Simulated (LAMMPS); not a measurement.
Size series of Si (diamond structure), shape sphere. The energies are at 0 K, for spheres cut from the crystal, before any heating.

Model: classical MD, pair style tersoff, file SiC_Erhart-Albe.tersoff, run in LAMMPS.

| atoms | energy above bulk (eV/atom) |
|---|---|
| 87 | 0.746 |
| 175 | 0.551 |
| 1683 | 0.292 |

Question: Fit a straight line, y = a + b x^(-1/3), to these rows (x is the first column, y the second) and predict the run at x = 705.

Answer: Least squares gives a = 0.018727 and b = 3.138. At x = 705 the fit predicts 0.371 eV/atom. The run itself gave 0.358 eV/atom, so the fit is 3.7 % high.
